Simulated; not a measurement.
**The (212) (indexed on the two-atom tetragonal cell) surface of TiAl in its 1x1 cell (cut with top plane Ti, bottom plane Ti), outermost plane spacing 0.54 Å in the ideal cut (one of several cuts of this face), with 1 Ti a cell over the bulk's ratio**

The numbers are results of PBE (plane waves to 420 eV, PAW), not measurements.

Set-up: 19 atoms, Al9Ti10, 9.7 Å thick at the start (thin: gaps and levels are the slab's own); mesh 8x6x1; 0.1 eV smearing; dipole correction on; all atoms relaxed; start symmetry kept, larger cells not searched; no spin, no spin-orbit, no U.

```
Item                                                          Result
-----------------------------  -------------------------------------
work function of the top face                                3.55 eV
energy released by relaxation                                0.27 eV
cost                           about 6 core-minutes (a rough figure)
```
